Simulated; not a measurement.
Take TiO2 in the rutile structure (space group P4_2/mnm, No. 136; a = 4.597 Å, c = 2.954 Å) as the base. Axes: x, y, z lie along a, b, c of the conventional cell.

The values are results of r2SCAN, scalar-relativistic without spin-orbit coupling, earlier PAW set, not measurements.

Base values:

```
Property                         Result
-----------------------------  --------
Width of the top valence band   1.65 eV
Shortest interatomic distance   1.948 Å
Pressure                       0.00 GPa
```

Now apply this change: biaxial strain −1.97 %, plane normal [001], relaxed out of plane (Cartesian); in-plane vectors clamped, the third vector and the atoms free.

Problem. Estimate the effect on the width of the top valence band, out-of-plane strain, hole mass, shortest interatomic distance and pressure.

Solution. The width of the top valence band goes up by 0.04 eV (1.65 eV → 1.69 eV); the out-of-plane strain amounts to +1.38 %; the hole mass (principal values) amounts to 1.8, 1.8, 2.2 mₑ (at Γ); the shortest interatomic distance decreases by 0.010 Å (1.948 Å → 1.938 Å); the pressure (mean of the normal stresses, compression positive) goes from zero to 5.40 GPa.

The levels and masses belong to the bands next to the band gap. Masses are band curvatures over ±0.01 Å⁻¹ around the edge. Whether these cells are dynamically stable was not tested. The final runs are not spin-polarised.
